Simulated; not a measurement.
O interstitial in HfSiO4 (I4_1/amd) (the name describes the start): one set of geometries, relaxed with PBE, evaluated (PAW, plane waves to 420 eV, 500 eV under r2SCAN) with PBE, r2SCAN.

Set-up: 96-site cell; 2×2×2 shifted k-points; start: void with 4O nearest, no. 1; charged states image-corrected; no spin–orbit coupling; finite-size errors of tenths of an eV; flagged in the runs: a host whose relaxation on this sampling wasn't shown to rest, a strain field that reaches the edge of the cell.

```
quantity                                                     PBE  r2SCAN
----------------------------------------------------------  ----  ------
host gap (eV)                                               5.31       …
ε(0/−1) above the VBM (eV), not thermodynamic with PBE      2.09       …
ε(−1/−2) above the VBM (eV), not thermodynamic with PBE     1.90       …
neutral formation energy against O2 molecule in a box (eV)  2.61       …
largest moment on one atom at charge 0 (μB)                 0.00       …
largest moment on one atom at charge −1 (μB)                0.39       …
```

Task: Given the lower rungs, what does r2SCAN give?

Result: 
- host gap (eV), r2SCAN: 5.87
- ε(0/−1) above the VBM (eV), not thermodynamic with PBE, r2SCAN: 2.39
- ε(−1/−2) above the VBM (eV), not thermodynamic with PBE, r2SCAN: 2.32
- neutral formation energy against O2 molecule in a box (eV), r2SCAN: 2.51
- largest moment on one atom at charge 0 (μB), r2SCAN: 0.00
- largest moment on one atom at charge −1 (μB), r2SCAN: 0.42

The program is a first-principles code.
